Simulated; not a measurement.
Input and report of a finite-temperature phonon run (PBEsol). The cell was generated from a structure type, relaxed within its symmetry, and need not be the phase found at ambient conditions. The cell is fixed at its relaxed static size. Melting and transitions to other phases are not modelled.

Input:
```yaml
crystal:
  lattice:
    - [4.0586714078, 0.0, 0.0]
    - [0.0, 4.0586714078, 0.0]
    - [0.0, 0.0, 4.0586714078]
  atoms:
    - { symbol: Sr, position: [0.0, 0.0, 0.0] }
    - { symbol: Sn, position: [0.5, 0.5, 0.5] }
    - { symbol: O, position: [0.0, 0.5, 0.5] }
    - { symbol: O, position: [0.5, 0.5, 0.0] }
    - { symbol: O, position: [0.5, 0.0, 0.5] }
kpoints:
  mp_grid: { grid: [6, 6, 6] }
hamiltonian:
  xc: pbesol
  pseudopotentials: { kind: paw }
scf:
  occupations: { method: fixed }
phonons:
  supercell: [2, 2, 2]
  self_consistent:
    temperatures: [300, 1000]
    max_frequency_error: 3.0
    max_frames: 240
checkpoint:
  write: run
output:
  stress: true
```

```
--- Phonons at temperature: the self-consistent harmonic approximation ---
  32 frames of 40 atoms (2×2×2 cells), in populations of 8, 8 at 1000 K and 8, 8 at 300 K: nothing lacks frames
  of 32 their SCF's own steps read whether they stand on a minimum of the electronic energy; no probe, look outside the group or whole filling of a shell is made of a frame, whatever scf.lower_state_search; one on another minimum than the …
  at 300 K
    the largest error of a frequency is 0.40 times what was asked for; the fitted model misses 2.7 % of the forces, every mode counted alike and far frames for less, of frames that it was not fitted to; the frames count as 15.9 of this …
    softest of the free energy's second derivatives: -53.30 ± 9.08 cm⁻¹ at q 0.5000 0.5000 0.0000; ahead of this temperature's last population -53.08
    the free energy falls along one of these modes: the crystal does not stand in this phase at this temperature
    the ions' mean positions are those at rest
    free energy -11128.226963 ± 0.001352 eV a cell, of which vibrations -0.046952; entropy 121.635 ± 0.115 J/(mol·K) of cells
      by the supercell's own 117 modes alone, which lack the rigid motions: not to be laid beside figures on a mesh. There are none: the force constants hold no dipole–dipole term between the supercell's wave vectors
      the supercell's own free energy is the best Gaussian's, an upper bound on the crystal's: what lies beyond it on the fitted surface stands below, to be added
    pressure 1.0318 ± 0.0348 GPa; at rest 0.0023, so that the ions' motion makes +1.0294
      stress (GPa, positive in compression): xx 1.0318 ± 0.0348, yy 1.0318 ± 0.0348, zz 1.0318 ± 0.0348, yz 0.0000 ± 0.0000, xz 0.0000 ± 0.0000, xy 0.0000 ± 0.0000
      by the supercell's own 117 modes alone, which lack the rigid motions: in the warmth about 1/40 of what the motion makes, which no ± holds; not to be laid beside figures on a mesh
    beyond the Gaussian, in the hollow that it stands in and those that the ions reach from there, by exact statistics on the surface that is fitted to the frames (rings of 8 beads):
      free energy -0.111610 ± 0.030400 eV a cell
      leaving out a pair of frames, or group of many, changes the fitted energy by up to 0.15 k_B T, T the rings' temperature (one standard deviation); of these ± those of the frequencies lack the bias that few frames leave, and those of …
      pressure -1.1019 ± 0.1112 GPa; with it, by the rings' own mean, -0.0755 ± 0.1224, so that the ions' motion makes -0.0779: by the supercell's own 117 modes alone, as the Gaussian's
      mean square displacement, over the three axes, of site 2 from 0, O, the most changed: 0.18786 ± 0.00146 Å², of which +0.09163 beyond the Gaussian's
      softest frequency by how far the rings' centres move (above zero always: no sign of whether the crystal stands): 22.14 ± 1.25 cm⁻¹ at q 0.5000 0.5000 0.5000
    frequencies (cm⁻¹; below zero: imaginary; ±: error) of the harmonic crystal, of the Gaussian, of the free energy's second derivatives, each in its own ascending order
      q 0.0000 0.0000 0.0000
            56.80      128.03 ±  0.54      123.43 ±  0.92
            56.80      128.03 ±  0.54      123.43 ±  0.92
            56.80      128.03 ±  0.54      123.43 ±  0.92
           145.93      214.17 ±  0.84      201.08 ±  1.63
           145.93      214.17 ±  0.84      201.08 ±  1.63
           145.93      214.17 ±  0.84      201.08 ±  1.63
           216.43      240.35 ±  0.80      235.21 ±  1.20
           216.43      240.35 ±  0.80      235.21 ±  1.20
           216.43      240.35 ±  0.80      235.21 ±  1.20
           689.61      654.25 ±  1.20      647.18 ±  1.70
           689.61      654.25 ±  1.20      647.18 ±  1.70
           689.61      654.25 ±  1.20      647.18 ±  1.70
      q 0.0000 0.0000 0.5000, and 2 like it
            62.77      103.92 ±  0.19       91.50 ±  1.49
            62.77      103.92 ±  0.19       91.50 ±  1.49
            98.41      116.75 ±  0.28      108.59 ±  0.87
            98.41      116.75 ±  0.28      108.59 ±  0.87
           148.79      162.40 ±  1.44      150.03 ±  2.18
           187.43      226.25 ±  0.69      217.28 ±  2.76
           196.76      235.90 ±  1.60      217.28 ±  2.76
           196.76      235.90 ±  1.60      218.06 ±  1.68
           200.13      241.32 ±  0.93      218.74 ±  3.27
           200.13      241.32 ±  0.93      232.87 ±  1.37
           222.32      243.72 ±  1.37      232.87 ±  1.37
           380.07      398.40 ±  1.60      388.83 ±  4.61
           693.02      654.55 ±  1.40      645.40 ±  2.67
           693.02      654.55 ±  1.40      645.40 ±  2.67
           753.71      713.93 ±  1.54      702.18 ± 10.32
      q 0.0000 0.5000 0.5000, and 2 like it
          -170.10       53.83 ±  1.18      -53.30 ±  9.08
            53.85      101.69 ±  0.39       85.80 ±  1.52
            53.85      110.55 ±  0.32       96.35 ±  1.40
            72.38      110.55 ±  0.32       96.35 ±  1.40
           154.21      152.23 ±  0.61      150.83 ±  0.69
           199.87      225.01 ±  0.87      215.28 ±  1.46
           199.87      225.01 ±  0.87      215.28 ±  1.46
           204.74      248.41 ±  1.18      234.55 ±  2.24
           204.74      248.41 ±  1.18      234.55 ±  2.24
           321.33      325.64 ±  0.87      320.45 ±  2.10
           321.33      325.64 ±  0.87      320.45 ±  2.10
           355.45      381.13 ±  0.75      370.06 ±  2.32
           558.59      527.90 ±  2.51      518.84 ±  5.01
           697.02      654.94 ±  2.35      643.08 ±  4.33
           790.68      747.59 ±  1.07      738.92 ±  1.55
      q 0.5000 0.5000 0.5000
          -182.53       30.25 ±  0.49      -42.25 ±  6.69
          -182.53       30.25 ±  0.49      -42.25 ±  6.69
          -182.53       30.25 ±  0.49      -42.25 ±  6.69
```

Cost: around 2.3 core-hours (rough).

The program is an electronic-structure code.
